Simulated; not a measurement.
Take TaN in the rock salt structure (space group Fm-3m, No. 225; a = 4.376 Å) as the base.

Method: PBEsol (PAW; 420 eV plane waves; no spin-orbit coupling).

One change was made to it. Results:

| quantity | base | after |
|---|---|---|
| density | 15.46 g/cm³ | 15.55 g/cm³ |
| band gap | zero | zero |
| shortest interatomic distance | 2.188 Å | 2.184 Å |

Problem. Name the change that was made.
A. pressure −2 GPa
B. pressure 2.1 GPa
C. pressure 9 GPa
D. pressure −1 GPa

Solution. B, pressure 2.1 GPa. For comparison, the density in the other runs: pressure −1 GPa gives 15.41 g/cm³; pressure 9 GPa gives 15.83 g/cm³; pressure −2 GPa gives 15.37 g/cm³.

Load acts through the strain it causes; cell and atoms are relaxed under it. No phonon test of stability was made. No other phases were tried under pressure. The final runs are not spin-polarised. This is not the structure that TaN has at room temperature and ambient pressure.
